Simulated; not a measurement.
Worked calculations on one periodic cell of amorphous Ta$_{18}$O$_{18}$N$_{18}$: Ta18O18N18, 54 atoms, volume 730.9 Å³, made by a melt-quench on the CHGNet potential and relaxed with DFT. O and N atoms were pushed apart under 1.9 Å during the dynamics, to hinder bonds among them. It is a model cell: composition and starting density were chosen by hand, and all elements were melted together. Cycles of charging were run to anneal it. Computed with PBE, scalar-relativistic without spin-orbit coupling (plane waves to 420 eV, PAW). Sampling: a 2×2×2 Γ-centred mesh; Fermi-Dirac width 0.02 eV; no spin polarisation. Its volume was relaxed, its shape was held as a cube, and it stands at a mean pressure of 0.0 GPa with stress components up to 2.0 GPa; the relaxation ran on the zone centre alone. Its density went from a set 8.67 to 8.63 g/cm³. The cell is small and was quenched far faster than a real film, so it is one sample of the glass.

Question: Count formal charges (Ta +5, O -2, N -3). What does the count lead one to expect at the Fermi level, and what does the calculation give?

Answer: 18 × (+5) + 18 × (-2) + 18 × (-3) = 0. The charges balance, so the anion-derived valence states can be full and a gap can open. On this mesh the highest filled and lowest empty level lie 1.82 eV apart, the PBE gap of this cell.

Four energies for an added electron at PBE on the zone centre alone (charged cells in a uniform background, spin-polarised): neutral at the neutral geometry -195951.261 eV; charged at the neutral geometry -195939.709 eV; charged and relaxed -195939.821 eV; neutral at the charged geometry -195951.129 eV.

Question: Find the two relaxation energies and their sum, the reorganisation energy.

Answer: On charging: -195939.709 − (-195939.821) = 0.112 eV. On discharging: -195951.129 − (-195951.261) = 0.132 eV. The sum is 0.244 eV. The carrier's level spreads over 23 of the 54 atoms' worth, more than a fifth of the atoms or a third of the atoms of its main element (six at least), and the sum is small, so it counts as a band carrier, whose relaxation energy shrinks as the cell grows. PBE's self-interaction favours spread-out carriers, so a hybrid can localise more.

Four energies for a hole at PBE on the zone centre alone (charged cells in a uniform background, spin-polarised): neutral at the neutral geometry -195951.261 eV; charged at the neutral geometry -195960.734 eV; charged and relaxed -195961.039 eV; neutral at the charged geometry -195950.624 eV.

Question: Find the two relaxation energies and their sum, the reorganisation energy.

Answer: On charging: -195960.734 − (-195961.039) = 0.305 eV. On discharging: -195950.624 − (-195951.261) = 0.637 eV. The sum is 0.942 eV. The carrier's level spreads over 5 of the 54 atoms' worth, so it counts as localised, most on one N atom with neighbours Ta 2.02 Å, Ta 2.07 Å, Ta 2.11 Å (neutral geometry). The values are uncorrected: the image energy of a point charge in this cell, 2.84 × 14.40 / (2 × 9.0) = 2.3 eV before screening, is screened by electrons alone at the fixed geometry and by ions too after relaxing, and the carrier can be spread before it relaxes, so each term can be off by up to that value times 1/ε∞, some tenths of an eV. PBE's self-interaction favours spread-out carriers, so a hybrid can localise more.
